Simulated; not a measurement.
Lattice constant a of diamond and zinc-blende semiconductors: LDA against PBE

unnamed code (plane waves, PAW); cells keep the symmetry of their structure type. The program is a plane-wave DFT code; potentials: the later of its two PAW sets. Static lattice, each level relaxed to under 0.1 GPa.

Here x stands for PBE a and y for LDA less PBE.

```csv
solid,PBE a (Å),LDA less PBE (Å)
BN,3.625,?
AlN,4.403,-0.061
GaN,4.548,-0.093
AlP,5.508,-0.074
InAs,6.186,-0.161
MgTe,6.509,-0.140
CdTe,6.618,-0.210
```

Fit y of the 6 rows that show it with a straight line. With u = x - 5.6, the rows have u = -1.1970, -1.0520, -0.0920, 0.5860, 0.9090, 1.0180. Means: u 0.028667, y -0.1232. About the means, the sum of products is -0.23654 and the sum of squares of u is 4.7490; the slope is their ratio. Least squares gives y = -0.1217 - 0.04981·u. Residuals (row less fit): 0.0011, -0.0237, 0.0431, -0.0101, 0.0270, -0.0376; standard error 0.0342 (degrees of freedom: 4). The slope is -0.0498 with a standard error of 0.016.

### Question
What does the fit predict for y at x = 3.625, and how far is the calculated value from it?

### Answer
u = -1.9750, so y = -0.1217 - 0.04981 × (-1.9750) = -0.0233 Å. The calculation gives -0.044 Å, 0.0207 Å below the prediction (12.5 % of the range of y in the table). The row lies outside the fitted rows, so this is an extrapolation. From the scatter of the fitted rows alone, a prediction at this place has a standard error of 0.0484 Å, so the miss is 0.4 times that.

AlN is here a metastable form; wurtzite is the usual one. GaN is here a metastable form; wurtzite is the usual one. MgTe stands in this structure, whereas wurtzite is the usual form. The rows are a random draw from the solids of this series computed here; series whose standard error about the line passes 12 to 30 % of the range of y, or with no trend, aren't shown in this form.
